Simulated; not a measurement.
## BeSe: response to strain

Consider BeSe in the zinc blende structure (space group F-43m, No. 216; a = 5.129 Å). Axes: x, y, z lie along the cube axes.

Strains are applied to the cell and any free atomic positions relax; under biaxial strain the out-of-plane vector relaxes too.

All numbers come from plane-wave PAW DFT at the PBEsol level (unnamed code 420 eV), scalar-relativistic without spin-orbit coupling.

Notes on the quantities. pressure: mean of the normal stresses, compression positive.

```csv
variant,electron mass,pressure,smallest direct gap,band gap
base,"0.84 mₑ along k, 0.26 mₑ across (at X)",0.00 GPa,4.28 eV,2.47 eV
"biaxial strain −1.41 %, plane normal [001], relaxed out of plane","0.82 mₑ along k, 0.26 mₑ across (at X)",1.40 GPa,4.36 eV,2.32 eV
"biaxial strain −0.65 %, plane normal [001], relaxed out of plane","0.83 mₑ along k, 0.26 mₑ across (at X)",0.63 GPa,4.32 eV,2.40 eV
isotropic strain −1.23 %,"0.82 mₑ along k, 0.26 mₑ across (at X)",3.17 GPa,4.56 eV,2.38 eV
isotropic strain +1.28 %,"0.86 mₑ along k, 0.27 mₑ across (at X)",-2.82 GPa,4.01 eV,2.55 eV
uniaxial strain ε_xx = +1.34 %,"0.84 mₑ along k, 0.27 mₑ across (at X)",-1.04 GPa,4.16 eV,2.44 eV
```

Masses are band curvatures over ±0.01 Å⁻¹ around the edge. Along k means along the line from Γ to the band edge. No phonon test of stability was made.
